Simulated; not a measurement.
# CdSe, carrier doping

Consider CdSe in the wurtzite structure (space group P6_3mc, No. 186; a = 4.3827 Å, c = 7.1545 Å).

Carriers are added at fixed cell with a uniform background; the Fermi–Dirac width is that of 300 K.

The values are results of PBE/PAW, no spin-orbit coupling, not measurements.

Candidates:
(a) holes 3.0×10^21 cm⁻³
(b) electrons 2.0×10^21 cm⁻³
(c) electrons 5.0×10^21 cm⁻³

Notes on the quantities. Fermi level from band edge: Fermi level relative to the doped band's edge (positive inside the band; to 0.05 eV).

Q: Order them by Fermi level from band edge, highest first.

A: (c) electrons 5.0×10^21 cm⁻³ (+2.25 eV), (b) electrons 2.0×10^21 cm⁻³ (+1.85 eV), (a) holes 3.0×10^21 cm⁻³ (+0.35 eV)

Charged cell with a jellium background: band edges are those of the host's band count, and energies are not comparable with the neutral cell. Each relaxation kept the symmetry of its starting cell; stability was not tested.
